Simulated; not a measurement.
Consider this model of amorphous Si24O47S.

```xyz
72
Lattice="10.3073 0.0000 0.0000 0.0000 10.3073 0.0000 0.0000 0.0000 10.3073" Properties=species:S:1:pos:R:3 pbc="T T T"
Si     7.0665     6.1578     2.2792
Si     5.9647     2.3605     9.3542
Si     7.3802     9.2048     1.5340
Si     6.8603     2.2078     4.5560
Si     7.1878     4.9960     5.1543
Si     8.7471     6.2491     9.9075
Si     1.9188     7.4752     3.3250
Si     0.1305     2.9280     1.8826
Si     1.1599     7.1144     0.2674
Si     1.5464     1.0846     4.9218
Si     5.2100     3.3846     6.6610
Si     1.0496     4.9052     4.3312
Si     0.3544     7.2509     5.8290
Si     7.9627     6.8127     7.1334
Si     5.1754     0.7030     2.7592
Si     2.0008     3.2088     6.8472
Si     3.7924     9.2782     4.6481
Si     2.8213     2.1545     2.4191
Si     2.5792     8.1663     7.9799
Si     9.0904     0.6816     3.2716
Si     6.4142    10.2035     9.1632
Si     5.3379     3.6184     1.8646
Si     0.5820     4.3974     9.5305
Si     5.2496     8.1159     7.1439
O      0.3852     3.9723     3.1337
O      8.0781     5.3067     6.4731
O      1.9953     7.9538     9.5160
O      7.7620     6.8544     8.7664
O      4.9922     0.0069     4.1734
O      2.4818    10.1119     5.0263
O      3.7604     0.8806     2.0331
O      2.4424     2.1434     3.9958
O      5.8140     2.3292     3.0894
O      9.1749     1.9706     2.2668
O      7.2508     1.3445     9.0568
O      3.7285     3.4700     1.9991
O      6.2858     0.0526     1.8634
O     10.2512     5.8211     5.0904
O      8.0042     5.7069     0.9938
O      3.3394     8.2784     3.4338
O      1.7540     4.2023     5.5998
O      0.8414     8.0587     4.4464
O      6.0576     3.1741     0.4959
O      1.4591     2.0097     1.6025
O      1.5016     5.5058     0.0099
O      4.5357     8.4092     5.7291
O      4.1111     7.3692     8.0432
O      5.8817     2.0911     5.8383
O      9.5328     5.1295     8.9930
O      0.1340     0.6575     4.1797
O      2.7858     9.6562     7.6069
O      5.6336     4.6499     5.6767
O      1.5444     7.2438     6.9452
O      9.2389     7.6951     6.5673
O      3.6351     3.1452     6.9221
O      6.5014     7.2185     6.5661
O      5.8776     3.4849     8.1597
O      7.7877     0.9205     4.2734
O      7.3151     9.2755    10.2123
O      1.4396     7.6123     1.7870
O      1.3003     1.8059     6.3603
O      1.3746     3.6553     8.3056
O      5.7674     5.1187     2.2358
O      7.7269     3.5562     4.5288
O     10.1961     3.4889     0.3958
O      9.8405     7.3429     0.0989
O      6.1481     9.3143     7.8430
O      8.7414     9.6565     2.3574
O      6.8276     7.7577     2.0533
O      7.4473     6.0115     3.8753
O      2.1557     5.8765     3.6191
S      4.4978     0.8577     9.4471
```

The numbers are results of PBE, scalar-relativistic without spin-orbit coupling (plane waves to 420 eV, PAW), not measurements.

Preparation: random packing, a CHGNet melt and quench, and a DFT relaxation. O atoms were pushed apart under 1.9 Å during the dynamics, to hinder bonds among them. The hot cell started wider than the set density and was brought back towards it in steps. It is the lowest in DFT energy of 2 quenches. It is a model cell: composition and starting density were chosen by hand, and all elements were melted together. No dispersion term was used. Its density started from a set value of 2.21 and ended at 2.21 g/cm³. The simulated quench (nominally 480 K/ps over its main leg) is rapid and tends to freeze in more defects than a deposited or slowly cooled glass has. Values belong to this one cell and scatter from quench to quench. The volume was held where the preparation left it, at a PBE pressure of 0.5 GPa. Stress components on the final sampling reach 2.9 GPa. Cycles of charging lowered its energy after that relaxation.

Bonds are counted up to Si-Si 2.60 Å, Si-O 1.98 Å, Si-S 2.53 Å, O-O 1.58 Å, O-S 2.05 Å, S-S 2.46 Å. Two atoms of Si or S that share two O atoms don't count as bonded, nor two that share one unless they lie closer than Si-Si 2.38 Å, Si-S 2.31 Å, S-S 2.25 Å.

Problem. Give the coordination numbers, mean bond lengths and angles.

Solution. 
```json
{
 "Mean coordination of Si by O": "3.92 (2 with 3, 22 with 4); 2 bonds to S besides",
 "Mean coordination of O": "2.00 (1 with 1, 45 with 2, 1 with 3)",
 "Mean coordination of S": "2.00 (1 with 2, both Si)",
 "Mean Si-O bond": "1.642 Å (spread 0.041 Å, 94 counted)",
 "Mean Si-S bond": "2.133 Å (spread 0.030 Å, 2 counted)",
 "Bond angle at Si": "mean 109.4°, spread 6.5°",
 "Bond angle at O": "mean 135.2°, spread 15.8°"
}
```

Problem. Which atoms depart from the most common coordination of their element?

Solution. O33 has 3 (Si15 1.78 Å, Si4 1.81 Å, Si22 1.84 Å); O51 has 1 (Si19 1.55 Å).

Problem. List the pairs of like atoms that count as bonded by the rules above.

Solution. There are none by these rules.
